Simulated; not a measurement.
Structures of equal composition on the (111) surface of silicon (Si plane on top): (√3x√3)R30° Pb adatom at H3; (√3x√3)R30° Pb adatom at T4. The slabs share one bottom face, and each structure is named by its start. These are constructed structures in small cells; real faces may alloy, dewet or reconstruct in larger ones, and not all known structures of the face are among them. Slabs of about 13 Å with all that they carry, Fermi-Dirac smearing of 0.025 eV. Bottom of the slabs: F caps. Relaxed from the named starts with such symmetry as they have, on meshes of like density; energies extrapolated to zero smearing; no spin-orbit coupling, no U. Spin-polarised runs, if any, are marked in brackets, and their order is one that fits the cell; the others ran without spin. Where a second, spin-polarised start was run, the lower counts.

Level of theory: r2SCAN, at the PBE geometry (plane waves to 500 eV, PAW).

### Question
Rank these by energy per 1x1 cell (lowest first), as r2SCAN, at the PBE geometry gives it.

### Answer
(√3x√3)R30° Pb adatom at T4 (0.000 eV [spin, 0.5 μB a cell], no gap over 0.04 eV on the mesh), (√3x√3)R30° Pb adatom at H3 (0.119 eV [spin, 0.4 μB a cell], no gap over 0.04 eV on the mesh)
